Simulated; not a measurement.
## Co: response to strain

The parent structure is Co in the hcp (Mg type) structure (space group P6_3/mmc, No. 194; ferromagnetic; relaxed with 0.1 eV smearing).

```
Co
1.0
    2.49355     0.00000     0.00000
   -1.24677     2.15948     0.00000
    0.00000     0.00000     4.03682
Co
2
Direct
  0.33333   0.66667   0.75000
  0.66667   0.33333   0.25000
```

Cartesian axes are those of the cell as printed.

Strains are applied to the cell and any free atomic positions relax; under biaxial strain the out-of-plane vector relaxes too; under stress the whole cell relaxes.

Levels (PAW): PBE (420 eV, without spin-orbit coupling); PBEsol (420 eV, spin-orbit coupling left out).

The base cell above is that of PBE; each level relaxes its own structures.

| case | shortest interatomic distance, PBE | shortest interatomic distance, PBEsol |
|---|---|---|
| biaxial strain +1.66 %, plane normal [001], relaxed out of plane | 2.478 Å | 2.439 Å |
| biaxial strain +1.91 %, plane normal [001], relaxed out of plane | 2.478 Å | 2.439 Å |
| uniaxial strain ε_yy = −4.00 % | 2.419 Å | 2.383 Å |
| uniaxial strain ε_yy = −2.00 % | 2.456 Å | 2.420 Å |
| tensor shear ε_xy = +0.27 % | 2.478 Å | 2.440 Å |
| uniaxial stress, 1 GPa compression along x | 2.479 Å | 2.440 Å |
| tensor shear ε_xy = +0.62 % | 2.477 Å | 2.439 Å |

PBE lies above PBEsol in every row, by 0.036 Å to 0.039 Å. Near ties aside, they put the cases in the same order.

The ferromagnetic order is also that of real hcp cobalt. Stability under load was not tested beyond the relaxation.
